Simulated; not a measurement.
Starting structure for a constructed model of the (0001) surface of hcp Os, a layer of Cr in place of the second plane (bottom of the slab: a bare face, its two planes held).

```yaml
crystal:
  lattice:
    - [2.75423, 0.00000, 0.00000]
    - [-1.37712, 2.38523, 0.00000]
    - [0.00000, 0.00000, 27.00000]
  atoms:
    - { symbol: Os, position: [0.66667, 0.33333, 0.29988] }
    - { symbol: Os, position: [0.33333, 0.66667, 0.38038] }
    - { symbol: Os, position: [0.66667, 0.33333, 0.46087] }
    - { symbol: Os, position: [0.33333, 0.66667, 0.54136] }
    - { symbol: Cr, position: [0.66667, 0.33333, 0.62074] }
    - { symbol: Os, position: [0.33333, 0.66667, 0.70012] }
```

The numbers are results of PBE (plane waves to 420 eV, PAW), not measurements.

Slab: 6 atoms, 10.8 Å thick at the start; k 16x16x1, smearing 0.1 eV, dipole-corrected; 2 atoms held, the rest relaxed; held to the start's symmetry, so lower structures may exist; spin-polarised, no spin-orbit, no U. Held atoms (counted from 1): 1, 2.

### Question
Which atoms move most when this structure relaxes, how far, and what energy is gained?

### Answer
the energy falls by 0.22 eV. The run ends with a moment of 0.0 μB a cell. It is one candidate, not shown to be the stable structure of the face. Moves over a fifth of the largest (Å, atoms counted from 1):

| atom | Δx | Δy | Δz |
|---|---|---|---|
| Os6 | 0.00 | 0.00 | -0.24 |

Path of the relaxation:

```tsv
step	E − E_final (eV)	largest force component (eV/Å)
1	0.217	1.731
2	0.022	0.526
3	0.008	0.204
4	0.000	0.013
5	0.000	0.013
```
